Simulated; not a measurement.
The starting structures come from a database of crystals and need not be the phases stable at ambient conditions.

**Evanescent states of WO$_{3}$ (P4/nmm, 8 atoms a cell, 14.0 Å³ an atom, -2 GPa at this level) along the normal of (100)**

Computed with PBEsol (plane waves, PAW).

No gap correction and no spin-orbit coupling; mid-gap is the computed energy nearest the middle.

Energies count from the valence-band top; κ is the least over a 8×6 mesh across the current.

```json
[
 {"E (eV)": "0.03", "κ (1/Å)": "0.087", "where": "off Γ"},
 {"E (eV)": "0.07", "κ (1/Å)": "0.120", "where": "Γ"},
 {"E (eV)": "0.12", "κ (1/Å)": "___", "where": "Γ"},
 {"E (eV)": "0.17", "κ (1/Å)": "___", "where": "Γ"},
 {"E (eV)": "0.23", "κ (1/Å)": "___", "where": "Γ"},
 {"E (eV)": "0.28", "κ (1/Å)": "___", "where": "Γ"},
 {"E (eV)": "0.33", "κ (1/Å)": "___", "where": "Γ"},
 {"E (eV)": "0.38", "κ (1/Å)": "___", "where": "Γ"},
 {"E (eV)": "0.42", "κ (1/Å)": "___", "where": "Γ"},
 {"E (eV)": "0.47", "κ (1/Å)": "0.058", "where": "Γ"},
 {"E (eV)": "0.53", "κ (1/Å)": "0.037", "where": "Γ"}
]
```

Question: Fill in the missing entries.

Answer: 
- 0.12, κ (1/Å): 0.116
- 0.17, κ (1/Å): 0.111
- 0.23, κ (1/Å): 0.106
- 0.28, κ (1/Å): 0.099
- 0.33, κ (1/Å): 0.092
- 0.38, κ (1/Å): 0.083
- 0.42, κ (1/Å): 0.072
